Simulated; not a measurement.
The reference is Mg₂Ge in the anti-fluorite structure (space group Fm-3m, No. 225; a = 6.4212 Å).

Now apply this change: cell and atoms relaxed at a pressure of 1.5 GPa.

Levels (PAW): PBE (420 eV, spin-orbit coupling left out); HSE06 (420 eV, scalar-relativistic without spin-orbit coupling); PBE+SOC (420 eV, with spin-orbit coupling).

At the geometry relaxed with PBE, these levels gave the following band gaps, in shuffled order: (a) 0.51 eV, (b) 0.08 eV, (c) 0.14 eV.

### Question
Match each gap to its level.

### Answer
(a) HSE06; (b) PBE+SOC; (c) PBE.

Single points use the geometry relaxed with PBE. The hybrid gap comes from the SCF mesh plus the semilocal run's edge points and a few special points and is an upper bound. Differences between runs with and without spin-orbit coupling are approximate. Load acts through the strain it causes; cell and atoms are relaxed under it. No phonon test of stability was made. A zero or small gap of Mg2Ge can be the functional's error rather than a property of the material.
